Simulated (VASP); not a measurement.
# BaTiO3: energy against strain

BaTiO3 (tetragonal perovskite, P4mm, 13.501 Å³/atom and stress up to 0.19 GPa in the relaxed cell, c along z) under an equal strain ε along x and y, with z held. PBE in VASP (plane waves, PAW), 600 eV, 8×8×8 Γ-centred mesh, Gaussian smearing 0.05 eV; ions are relaxed, or left where forces stay under 0.02 eV/Å, within the symmetry of each cell. Against the start cell, which lies near the measured one, the relaxed cell differs by 5.0 % in volume and 4.6 % in c; the values below rest on it.

Here s stands for strain and y for E less E0.

| strain (%) | E less E0 (meV/atom) |
|---|---|
| -3.00 | ? |
| -1.50 | 7.57 |
| -1.00 | 3.36 |
| -0.50 | 0.88 |
| 0.00 | 0.00 |
| 0.50 | 0.65 |
| 1.00 | 2.75 |
| 1.50 | 6.23 |

Fit y of the 7 rows that show it with a parabola. Least squares gives y = -0.004 - 0.3907·s + 3.0671·s². Residuals (row less fit): 0.087, -0.094, -0.078, 0.004, 0.083, 0.078, -0.081; standard error 0.102 (degrees of freedom: 4). Twice the quadratic coefficient over the volume, 2 × 3.0671 meV × 10⁴ × 0.1602 / 13.501 Å³, is the elastic constants 2(C11 + C12) = 728 ± 11 GPa (± standard error of the fit, which holds the terms cut off).

Problem. Predict the withheld y at s = -3.00 from the fit, and compare with the calculation.

Solution. y = -0.004 - 0.3907 × (-3.0) + 3.0671 × (-3.0)² = 28.772 meV/atom. The calculation gives 31.25 meV/atom, 2.478 meV/atom above the prediction (7.9 % of the range of y in the table). The row lies outside the fitted rows, so this is an extrapolation. From the scatter of the fitted rows alone, a prediction at this place has a standard error of 0.391 meV/atom, so the miss is 6.3 times that.

A polynomial of degree 3 through the 12 other runs of the series gives 31.15 there, so most of the miss is curvature that the fit leaves out. Rows are the converged runs of the series near zero and its far end, less any whose ions stayed unrelaxed beside relaxed ones; series whose fitted rows scatter by over a few per cent of the range, as at a crossing or softening among them, aren't shown in this form. Most that stay on the fit to the last digits aren't either.
